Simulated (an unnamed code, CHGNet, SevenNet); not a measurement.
How the lattice parameter c of TaN (P-62m, No. 189) moves with the method

No measured value is used here.

```csv
level (code),value (Å)
CHGNet 0.3.0 (CHGNet),2.903
SevenNet-0 (SevenNet),…
SevenNet-l3i5 (SevenNet),2.925
LDA (unnamed code),2.875
PBE (unnamed code),…
PBEsol (unnamed code),…
PBE-D3(BJ) (unnamed code),2.903
PBE-D4 (unnamed code),2.907
r²SCAN (unnamed code),2.908
r²SCAN-D4 (unnamed code),2.903
r²SCAN+rVV10 (unnamed code),2.903
```

Task: What belongs in the gaps?

Result: 
- SevenNet-0 (SevenNet), value (Å): 2.928
- PBE (unnamed code), value (Å): 2.921
- PBEsol (unnamed code), value (Å): 2.895

Density-functional levels without +SOC have no spin–orbit coupling. The unnamed code's density-functional and Hartree–Fock values are scalar-relativistic unless marked +SOC, with PAW data made under PBE.

Machine-learned potentials (CHGNet 0.3.0, SevenNet-0, SevenNet-l3i5) are trained on DFT data, which may include these solids.
